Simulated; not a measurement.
Consider this model of molten B₁₄Te₄₂. The frame is taken from the liquid, at a set temperature of 1250 K (mean kinetic temperature of the stretch 1318 K), run with the CHGNet potential and a short-range wall. The volume is set by the preparation, not predicted. It is a model cell: composition and starting density were chosen by hand, and all elements were melted together. Levels lie close to the Fermi energy in this frame, and no moments were tried. The stretch lasted under a few ps.

```
CELL_PARAMETERS angstrom
     11.70361     0.00000     0.00000
      0.00000    11.70361     0.00000
      0.00000     0.00000    11.70361
ATOMIC_POSITIONS crystal
  B  0.94991 0.55497 0.75758
  B  0.48435 0.49602 0.40350
  B  0.10303 0.75903 0.62856
  B  0.73214 0.06409 0.60855
  B  0.34553 0.52686 0.39668
  B  0.99169 0.30695 0.20029
  B  0.15170 0.75728 0.77078
  B  0.54840 0.75497 0.96700
  B  0.59876 0.60362 0.42682
  B  0.53110 0.53156 0.53326
  B  0.51948 0.91581 0.99287
  B  0.01904 0.69189 0.76036
  B  0.93441 0.42270 0.72976
  B  0.93724 0.27307 0.74502
  Te 0.19951 0.42119 0.59761
  Te 0.05463 0.94636 0.18842
  Te 0.66448 0.38023 0.87860
  Te 0.89909 0.00892 0.03907
  Te 0.11344 0.16618 0.32061
  Te 0.83322 0.78407 0.43029
  Te 0.58231 0.24521 0.16674
  Te 0.09221 0.94973 0.56284
  Te 0.96743 0.47689 0.28287
  Te 0.72791 0.75759 0.96035
  Te 0.33293 0.99659 0.59968
  Te 0.79296 0.58219 0.66575
  Te 0.18174 0.65461 0.92192
  Te 0.88404 0.48459 0.93998
  Te 0.29792 0.32235 0.80051
  Te 0.59698 0.51034 0.25878
  Te 0.61742 0.38639 0.61114
  Te 0.45429 0.64464 0.06729
  Te 0.30883 0.94662 0.35510
  Te 0.91902 0.73205 0.19395
  Te 0.90084 0.83499 0.76162
  Te 0.36937 0.87851 0.11092
  Te 0.22559 0.15738 0.07291
  Te 0.10894 0.20375 0.79059
  Te 0.86387 0.01919 0.46605
  Te 0.96497 0.34328 0.56195
  Te 0.83141 0.20015 0.18132
  Te 0.06853 0.32085 0.04994
  Te 0.47279 0.05660 0.90127
  Te 0.67148 0.17067 0.45329
  Te 0.41001 0.64544 0.81816
  Te 0.31602 0.37855 0.11807
  Te 0.58862 0.96713 0.63861
  Te 0.61312 0.73065 0.75871
  Te 0.35485 0.33526 0.43852
  Te 0.78562 0.15566 0.79675
  Te 0.24556 0.58491 0.25407
  Te 0.62806 0.98502 0.12525
  Te 0.36644 0.63872 0.55916
  Te 0.19325 0.92317 0.83968
  Te 0.11334 0.68311 0.47102
  Te 0.56747 0.79011 0.39688
```

The numbers are results of PBE-D3(BJ), scalar-relativistic without spin-orbit coupling, PAW (unnamed code default set, large-core Te) (plane waves to 420 eV), not measurements. Sampling: one k-point at (1/4, 1/4, 1/4); Fermi-Dirac width 0.1 eV; no spin polarisation. One k-point is coarse where levels lie close to the Fermi energy, as here: forces can move by some tenths of an eV/Å on a denser mesh.

Question: What static pressure (without the ions' kinetic part) does the frame have on this sampling and cutoff?

Answer: 19.8 kbar

Question: Predict the force on each atom.

Answer: 
```tsv
atom	Fx	Fy	Fz
B1	1.50	1.51	1.13
B2	-0.74	-0.06	-0.47
B3	0.11	0.81	2.43
B4	1.55	1.54	0.04
B5	0.16	-0.03	-0.31
B6	-1.27	-0.42	3.73
B7	-0.36	0.11	-1.18
B8	-0.48	3.29	-0.54
B9	-0.60	0.12	0.84
B10	1.07	0.89	-0.18
B11	-0.06	-2.89	0.32
B12	-0.51	-1.38	-0.37
B13	0.63	-1.68	0.61
B14	-0.48	1.38	0.13
Te15	-0.11	0.79	-0.11
Te16	0.84	-0.71	1.15
Te17	0.16	0.54	0.55
Te18	-0.70	0.46	-1.32
Te19	-0.35	0.73	-0.22
Te20	-0.24	-0.81	-0.22
Te21	-0.43	0.13	-0.19
Te22	0.47	-0.32	0.72
Te23	-0.16	-0.41	0.32
Te24	2.72	-0.42	1.15
Te25	-0.43	0.03	-0.02
Te26	-0.67	0.02	-1.70
Te27	-1.17	-0.71	0.39
Te28	-0.75	0.38	0.42
Te29	1.19	0.99	0.50
Te30	1.17	-0.54	-0.68
Te31	-0.05	-0.07	0.31
Te32	-1.09	-1.56	1.72
Te33	0.43	0.01	-0.01
Te34	-0.10	-0.17	-0.32
Te35	-0.14	0.55	-0.07
Te36	-1.04	0.38	0.54
Te37	1.77	-2.16	-0.19
Te38	-1.53	-2.16	0.30
Te39	-0.30	0.44	0.20
Te40	-0.49	-0.75	-1.80
Te41	-0.06	0.26	0.53
Te42	0.70	1.69	-3.67
Te43	-0.69	1.62	-2.09
Te44	-0.25	0.43	0.09
Te45	-0.77	-0.52	0.05
Te46	0.54	0.22	0.12
Te47	-1.44	-0.84	0.54
Te48	0.73	0.18	-1.41
Te49	-0.11	-0.68	-0.65
Te50	0.72	0.13	-1.26
Te51	-0.05	0.07	-0.43
Te52	0.91	0.12	1.26
Te53	0.60	-0.19	0.10
Te54	0.37	0.61	0.19
Te55	-1.04	-0.91	-0.96
Te56	0.29	-0.02	-0.02
```
(forces in eV/Å)
